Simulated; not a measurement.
The starting structures come from a database of crystals and need not be the phases stable at ambient conditions.

By LDA, the system below comes out a metal.

Without scattering a metal conducts by its projected Fermi surface.

```yaml
crystal:
  lattice:
    - [3.29676, 0.00000, 0.00000]
    - [0.00000, 6.63320, 0.00000]
    - [0.00000, 0.00000, 6.63320]
  atoms:
    - { symbol: Si, position: [0.00000, 0.63424, 0.13424] }
    - { symbol: Si, position: [0.00000, 0.36576, 0.86576] }
    - { symbol: Si, position: [0.00000, 0.13424, 0.36576] }
    - { symbol: Si, position: [0.00000, 0.86576, 0.63424] }
    - { symbol: Mo, position: [0.00000, 0.50000, 0.50000] }
    - { symbol: Mo, position: [0.00000, 0.00000, 0.00000] }
    - { symbol: Mo, position: [0.50000, 0.16126, 0.66126] }
    - { symbol: Mo, position: [0.50000, 0.83874, 0.33874] }
    - { symbol: Mo, position: [0.50000, 0.66126, 0.83874] }
    - { symbol: Mo, position: [0.50000, 0.33874, 0.16126] }
```

Space group of this cell: P4/mbm. The cell is taken as given; by LDA its mean pressure is -10.9 GPa.

The current flows along the normal of the first two printed cell vectors, the (100) plane of the conventional cell. No spin-orbit coupling; the value is a mean over 0.1 eV about the Fermi level.

Task: State the ballistic conductance per area according to LDA.

Result: 0.68 × 10¹⁵ S/m² for both spins.
